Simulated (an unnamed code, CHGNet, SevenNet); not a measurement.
# Volume per atom of BeF2 (P3₁21, No. 152): levels of theory against measurement

Reference value: 11.21 Å³/atom (measured, temperature not stated, not corrected to a static lattice, from a published cell, temperature and pressure not stated; literature value).

```
level (code)              value (Å³/atom)
------------------------  ---------------
CHGNet 0.3.0 (CHGNet)               11.82
CHGNet-r²SCAN (CHGNet)              10.53
SevenNet-l3i5 (SevenNet)            11.54
LDA (unnamed code)                            ?
PBE (unnamed code)                        11.98
PBEsol (unnamed code)                         ?
PBE-D3(BJ) (unnamed code)                 11.19
PBE-D4 (unnamed code)                     11.30
rVV10 (unnamed code)                          ?
r²SCAN (unnamed code)                     10.83
```

### Question
What belongs in the gaps?

### Answer

- LDA (unnamed code), value (Å³/atom): 10.19
- PBEsol (unnamed code), value (Å³/atom): 11.34
- rVV10 (unnamed code), value (Å³/atom): 10.98

Differences against the reference: CHGNet 0.3.0 +5.4 %, CHGNet-r²SCAN -6.1 %, SevenNet-l3i5 +2.9 %, LDA -9.1 %, PBE +6.9 %, PBEsol +1.2 %, PBE-D3(BJ) -0.2 %, PBE-D4 +0.8 %, rVV10 -2.1 %, r²SCAN -3.4 %.

The reference's temperature isn't stated, so close values are not ranked against it. Off by more than 3.8 % (a bound picked here): CHGNet 0.3.0 (+5.4 %), CHGNet-r²SCAN (-6.1 %), LDA (-9.1 %), PBE (+6.9 %).

The reference has no zero-point or thermal correction, while the calculations are for a static lattice, so the differences are not the levels' errors alone. A static lattice is as a rule a little smaller than the measured one.  Cutoffs differ between the levels. The unnamed code's density-functional and Hartree–Fock values are scalar-relativistic unless marked +SOC, with PAW data made under PBE.

Machine-learned potentials (CHGNet 0.3.0, CHGNet-r²SCAN, SevenNet-l3i5) are trained on DFT data, which may include these solids.

Differences are worked out from the printed values.
